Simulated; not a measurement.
**Mg2Si: pressure 22.5 GPa**

Consider Mg$_{2}$Si (space group Fm-3m, No. 225; a = 6.340 Å).

Perturbation: cell and atoms relaxed at a pressure of 22.5 GPa.

Calculations: r2SCAN/PAW, scalar-relativistic without spin-orbit coupling, earlier PAW set. k-mesh 9×9×9 (Γ-centred); smearing 0.05 eV (Fermi–Dirac).

The volume per atom falls by 4.55 Å³ to 16.68 Å³ and the density rises by 0.55 g/cm³, from 2.00 g/cm³ to 2.55 g/cm³. The lattice parameter a drops by 0.926 bohr (11.980 bohr → 11.054 bohr) and the shortest interatomic distance shrinks by 0.4011 bohr (5.188 bohr → 4.786 bohr). The enthalpy H = E + PV relative to the base's energy comes out as +2.61 eV/atom and the band gap decreases by 0.34 eV, from 0.45 eV to 0.11 eV. The gap character is still indirect, Γ → X and the smallest direct gap drops by 0.02 eV (2.49 eV → 2.47 eV). The electron mass (principal values) goes from 0.19, 0.19, 0.56 mₑ (at X) to 0.17, 0.17, 0.58 mₑ (at X) and the hole mass (degenerate bands, along [100]) changes from 0.17, 0.34, 0.34 mₑ (at Γ) to 0.24, 0.34, 0.34 mₑ (at Γ).

Final structure:

```yaml
crystal:
  lattice:
    - [0.00000, 2.92473, 2.92473]
    - [2.92473, 0.00000, 2.92473]
    - [2.92473, 2.92473, 0.00000]
  atoms:
    - { symbol: Si, position: [0.00000, 0.00000, 0.00000] }
    - { symbol: Mg, position: [0.25000, 0.25000, 0.25000] }
    - { symbol: Mg, position: [0.75000, 0.75000, 0.75000] }
```

Load acts through the strain it causes; cell and atoms are relaxed under it. Effective masses come from finite differences of ±0.01 Å⁻¹. No phonon test of stability was made. Competing high-pressure phases were not computed. A zero or small gap of Mg2Si under pressure 22.5 GPa can be the functional's error rather than a property of the material.
